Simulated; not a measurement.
A set of cells, compared by their work function (top / bottom face where they differ).

Cell A: a slab of composition Pt3, 3 atoms, hexagonal cell of 2.77 Å (6.7 Å²), symmetry P-3m1, 4.7 Å thick under 16 Å of vacuum, in-plane vectors held at the given values, so it may be strained; planes from bottom to top: Pt × 3; a model cell; spin state with PBE: no moments, k-point mesh 19×19×1.
```
CELL_PARAMETERS angstrom
      2.77186     0.00000     0.00000
      1.38593     2.40050     0.00000
      0.00000     0.00000    20.52643
ATOMIC_POSITIONS crystal
  Pt 0.33333 0.33333 0.38565
  Pt 0.66667 0.66667 0.50000
  Pt 0.00000 0.00000 0.61435
```

Cell B: a slab of composition Pt4, 4 atoms, hexagonal cell of 2.77 Å (6.7 Å²), symmetry P-3m1, 7.0 Å thick under 16 Å of vacuum, in-plane vectors held at the given values, so it may be strained; planes from bottom to top: Pt × 4; a model cell; spin state with PBE: no moments, k-point mesh 19×19×1.
```
CELL_PARAMETERS angstrom
      2.77186     0.00000     0.00000
      1.38593     2.40050     0.00000
      0.00000     0.00000    22.78964
ATOMIC_POSITIONS crystal
  Pt 0.00000 0.00000 0.34685
  Pt 0.33333 0.33333 0.44932
  Pt 0.66667 0.66667 0.55068
  Pt 0.00000 0.00000 0.65315
```

Cell C: a slab of composition Pt5, 5 atoms, hexagonal cell of 2.77 Å (6.7 Å²), symmetry P-3m1, 9.3 Å thick under 16 Å of vacuum, in-plane vectors held at the given values, so it may be strained; planes from bottom to top: Pt × 5; a model cell; spin state with PBE: no moments, k-point mesh 19×19×1.
```
CELL_PARAMETERS angstrom
      2.77186     0.00000     0.00000
      1.38593     2.40050     0.00000
      0.00000     0.00000    25.05285
ATOMIC_POSITIONS crystal
  Pt 0.66667 0.66667 0.31406
  Pt 0.00000 0.00000 0.40769
  Pt 0.33333 0.33333 0.50000
  Pt 0.66667 0.66667 0.59231
  Pt 0.00000 0.00000 0.68594
```

Computed with an electronic-structure code (plane waves, PAW), the program's default PAW set, cutoff 420 eV, 500 eV for r2SCAN. The structures are at rest with PBE, within the held lattices; other levels are single points on them. Neutral cells; Fermi-Dirac smearing of at most 0.10 eV in the solids, energies taken to zero width. The lattices are those relaxed with PBE or held as stated, so at other levels the solids can be strained, which adds to the spread. Cells are local rest points, mostly with their start's symmetry. Spin-orbit coupling is left out. Values are for these cell sizes. A dispersion term ran beside these levels; it doesn't touch the electrons. Cell C has a net moment of 0.3 μB with r2SCAN and 0.0 μB with PBE. Vacuum level less Fermi level; the slabs are metallic.

Task: Give the work function (top / bottom face where they differ) (eV) at the level r2SCAN, cell by cell.

Result: 
```tsv
system	r2SCAN
A	5.88
B	5.77
C	5.78
```

With r2SCAN the value is highest for A; B and C are too close to rank.

Task: Does the picture change with the functional?

Result: 
```tsv
system	PBE
A	5.78
B	5.70
C	5.72
```

No: with PBE too the value is highest for A, and B and C are too close to rank.

The program is a quantum-chemistry and plane-wave code.
